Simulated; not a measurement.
A computed series for HgS: response to strain

Take HgS in the zinc blende structure (space group F-43m, No. 216; a = 5.992 Å) as the base.

Strains are applied to the cell and any free atomic positions relax.

Method: PBE/PAW, no SOC.

Candidates:
(a) isotropic strain +3.00 %
(b) isotropic strain −1.00 %
(c) isotropic strain −0.50 %

Notes on the quantities. energy relative to the base: free energy F.

Q: Order them by energy relative to the base, highest first.

A: (a) isotropic strain +3.00 % (+30 meV/atom), (b) isotropic strain −1.00 % (+4.0 meV/atom), (c) isotropic strain −0.50 % (+1.0 meV/atom)

The mesh was chosen for an insulator and is coarse for the gapless case. Whether these cells are dynamically stable was not tested. All final runs are without spin polarisation.
